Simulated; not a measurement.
Functionals compared on the (10-10) surface of WC-type MoN in its 1x1 cell (cut with top plane Mo, bottom plane N), outermost plane spacing 0.83 Å in the ideal cut, in the program (plane waves, PAW). The structure was relaxed with PBE; the other rows are single points on it, each with its references at the same level. Cutoff 420 eV. The surface energy is the mean of two unlike faces.

Model: 10-atom slab, Mo5N5, 10.8 Å thick at the start, 13x13x1 mesh, Fermi-Dirac 0.1 eV, dipole correction, all atoms relaxed; symmetry of the start imposed; no spin, no spin-orbit, no U. These notes are the PBE run's.

| functional | surface energy (J/m²) | work function of the top face (eV) | rough cost of the single point |
|---|---|---|---|
| PBE | 1.54 | 4.59 | – |
| LDA | 2.09 | 4.89 | about 50 core-seconds (a rough figure) |
| PBEsol | ___ | ___ | roughly 50 core-seconds |
| RPBE | 1.31 | 4.44 | about 50 core-seconds (a rough figure) |

Task: Complete the blanks.

Result: 
- PBEsol, surface energy (J/m²): 1.90
- PBEsol, work function of the top face (eV): 4.70

The program is a code for electronic structure.
